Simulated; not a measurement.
Hexagonal close-packed Ag under load (space group P6_3/mmc; ordinary silver is fcc), the program with PBEsol, DFPT electron-phonon coupling, linearised Boltzmann equation. Condition of this run: biaxial stress xx = yy = -3 GPa (compression positive) (the target of the relaxation). Phonon-limited resistivity 2.17 μΩ·cm at 300 K along x (a = (2.89, 0.00, 0.00) Å; b = (-1.45, 2.50, 0.00) Å; c = (0.00, 0.00, 4.69) Å), 2.91 μΩ·cm at 400 K, Drude plasma energy 8.96 eV.

### Question
What is the classical skin depth at 10 GHz (nonmagnetic, μ₀ = 1.257×10⁻⁶ H/m)?

### Answer
δ = √(ρ/(π f μ₀)) = 741 nm.

### Question
What temperature coefficient of resistance follows, and how does it compare with 1/T?

### Answer
(ρ₄₀₀ − ρ₃₀₀)/(100 K × ρ₃₀₀) = 3.41×10⁻³ K⁻¹, against 1/T = 3.33×10⁻³ K⁻¹ for a resistivity proportional to T. Impurities would add a constant and lower it.

### Question
Estimate the electronic thermal conductivity at 300 K by the Wiedemann-Franz law (L₀ = 2.44×10⁻⁸ W·Ω/K²).

### Answer
L₀T/ρ = 2.44×10⁻⁸ × 300/(2.17×10⁻⁸) = 337 W/(m·K). Inelastic scattering puts the true Lorenz number somewhat under L₀ near and below the Debye temperature.

A metal at this level (no band gap). Only scattering by harmonic phonons is included (no impurities, grain boundaries, electron-electron scattering or thermal expansion). Spin-orbit coupling is left out. The run warned that the eigensolver left some states short of its tolerance. Halving the electron mesh (32x32x20) moves the resistivity by up to 2 % at 300 K. Smearing 0.20 eV; phonons on a 6x6x3 q mesh, which this run doesn't test.
